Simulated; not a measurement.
Base system: GaSe (space group P6_3/mmc, No. 194; layered, stacked along the Cartesian z axis).

GaSe is modelled in the hexagonal space group P6₃/mmc (No. 194), Pearson symbol hP8. Cell: a = 3.7695 Å, b = 3.7695 Å, c = 15.9613 Å, α = 90.00°, β = 90.00°, γ = 120.00°. Ga on 4f is bonded to 3 Se at 2.475 Å and 1 Ga at 2.444 Å (distorted tetrahedral). Se on 4f is surrounded by 3 Ga at 2.475 Å (trigonal pyramidal). (Neighbours: up to the widest gap in distance over summed covalent radii, below 1.35, at either atom; other cation-cation and far metal-metal contacts left out.)

Level of theory: PBE-D3(BJ), PAW, 420 eV (without spin-orbit coupling).

Before the change:

- Gap between the host's bands: 0.87 eV
- Gap character: direct at Γ

One thing is altered: hole doping at 3.0×10^21 cm⁻³ (0.589 per cell), with a uniform compensating background at fixed cell and a 300 K Fermi–Dirac width.

Q: Predict the new Fermi level from band edge.

A: The Fermi level relative to the doped band's edge (positive inside the band; to 0.05 eV) comes out as +0.85 eV.

Q: Estimate the effect on the largest internal atomic displacement.

A: The largest internal atomic displacement is 0.017 Å.

Q: Estimate the effect on the gap between the host's bands.

A: The gap between the host's bands falls by 0.013 eV (0.87 eV → 0.85 eV).

Q: Predict the new gap character.

A: The gap character stays direct at Γ.

Carriers are added with a uniform compensating background; total energy and stress of such cells depend on the potential's zero and are not compared; many-body gap narrowing is missing at this level. Whether these cells are dynamically stable was not tested.
